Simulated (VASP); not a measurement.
## CaF2: band gap against strain

CaF2 (fluorite, Fm-3m, 13.516 Å³/atom and stress up to 0.27 GPa in the relaxed cell, cube axes along x, y and z) under an equal strain ε along x and y, with z held. r2SCAN in VASP (plane waves, PAW), 600 eV, 10×10×10 Γ-centred mesh, Gaussian smearing 0.05 eV; ions are relaxed, or left where forces stay under 0.02 eV/Å, within the symmetry of each cell. Gaps are the smallest on the run's k-mesh, which can miss an edge that lies off it, without spin-orbit coupling; in all rows the valence edge lies at about 1.2 Å⁻¹ from Γ and the conduction edge at Γ.

Here s stands for strain and Eg for gap.

| strain (%) | gap (eV) |
|---|---|
| 0.00 | 7.98 |
| 0.50 | 7.90 |
| 1.00 | 7.82 |
| 1.50 | 7.74 |
| 3.00 | ? |

Fit Eg against s with a straight line, and predict the withheld value at s = 3.00.

Means: s 0.75000, Eg 7.860. About the means, the sum of products is -0.20000 and the sum of squares of s is 1.2500; the slope is their ratio. Least squares gives Eg = 7.980 - 0.1600·s. Residuals (row less fit): 0.000, 0.000, 0.000, 0.000; standard error 0.000 (degrees of freedom: 2). Over these rows the gap moves by about -16 eV per unit strain; the gaps are rounded to 0.01 eV, so the zero standard error does not make the slope exact. At the withheld row, Eg = 7.980 - 0.1600 × 3.0 = 7.500 eV. The calculation gives 7.51 eV, 0.010 eV above the prediction (2.1 % of the range of Eg in the table). The row lies outside the fitted rows, so this is an extrapolation. The miss is no larger than the rounding of the fitted rows can cause, so it is no sign of curvature.

Rows are the converged runs of the series near zero and its far end, less any whose ions stayed unrelaxed beside relaxed ones; series whose fitted rows scatter by over a few per cent of the range, as at a crossing or softening among them, aren't shown in this form. Most that stay on the fit to the last digits aren't either.
